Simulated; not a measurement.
## A computed series for TiTe2: alloy series

Take TiTe2 in the CdI2 type structure (space group P-3m1, No. 164; layered, stacked along the Cartesian z axis) as the base.

```
CELL_PARAMETERS angstrom
      3.78396     0.00000     0.00000
     -1.89198     3.27701     0.00000
      0.00000     0.00000     6.60161
ATOMIC_POSITIONS crystal
  Ti 0.00000 0.00000 0.00000
  Te 0.33333 0.66667 0.25685
  Te 0.66667 0.33333 0.74315
```

The other end (x = 1) is TiSb₂ in the CdI2 type structure (space group P-3m1, No. 164; a hypothetical phase, not in the database extracts checked; layered, stacked along the Cartesian z axis): 22.85 Å³/atom, gap zero; this end may not be an ambient phase.

Sb replaces a fraction x of Te; each row is one arrangement (x, atoms in the cell, starting space group or random), fully relaxed. The P-3m1 cell at x = 0.5 stacks whole TiTe2 and TiSb2 layers in turn along z.

Computed with r2SCAN+rVV10, PAW, 500 eV (no SOC).

Notes on the quantities. deviation of the volume from the linear: Vegard-type) interpolation; mixing energy: to 0.01 eV only: unlike meshes or grids; against an end that may be hypothetical.

```tsv
case	deviation of the volume from the linear	shortest interatomic distance	mixing energy
base	–	5.226 bohr	–
x(Sb) = 0.25, 6 atoms, Cm	+0.5 %	5.192 bohr	+0.02 eV/atom
x(Sb) = 0.5, 6 atoms, P-3m1	…	…	+0.03 eV/atom
x(Sb) = 0.5, 6 atoms, P2_1/m	+0.1 %	5.133 bohr	+0.03 eV/atom
x(Sb) = 0.75, 6 atoms, Pm	+1.0 %	5.117 bohr	+0.02 eV/atom
```

**Question.** Complete the table.

**Answer.** 
- x(Sb) = 0.5, 6 atoms, P-3m1, deviation of the volume from the linear: +1.4 %
- x(Sb) = 0.5, 6 atoms, P-3m1, shortest interatomic distance: 5.197 bohr

Each cell is one ordered arrangement of few atoms, which overstates ordering effects compared with a random alloy. Whether these cells are dynamically stable was not tested. The final runs are not spin-polarised. An odd electron count without spin: Ti2SbTe3 and Ti2Sb3Te. TiSb2, TiSbTe and Ti2Sb3Te have a high density of states at the Fermi level and may be magnetic at this level.
